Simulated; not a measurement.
Start of a relaxation of Tl 2H (hh) (in a parent form that need not be the stable one):

```yaml
crystal:
  lattice:
    - [3.53553, 0.00000, 0.00000]
    - [-1.76777, 3.06186, 0.00000]
    - [0.00000, 0.00000, 5.77350]
  atoms:
    - { symbol: Tl, position: [0.00000, 0.00000, 0.00000] }
    - { symbol: Tl, position: [0.33333, 0.66667, 0.50000] }
```

Calculation: PBE (plane waves to 420 eV, PAW). Spin–orbit coupling is left out. Its k-point mesh 27×27×24, Fermi–Dirac width 0.1 eV.

Held fixed: nothing of the cell; free forces relaxed under 0.01 eV/Å.

Question: What does it relax into, and how much energy is released?

Answer: The energy falls by 0.004 eV, and the end has space group P6_3/mmc, which the start had and the run cannot lower.

```yaml
crystal:
  lattice:
    - [3.59194, 0.00000, 0.00000]
    - [-1.79597, 3.11071, 0.00000]
    - [0.00000, 0.00000, 5.63285]
  atoms:
    - { symbol: Tl, position: [0.00000, 0.00000, 0.00000] }
    - { symbol: Tl, position: [0.33333, 0.66667, 0.50000] }
```
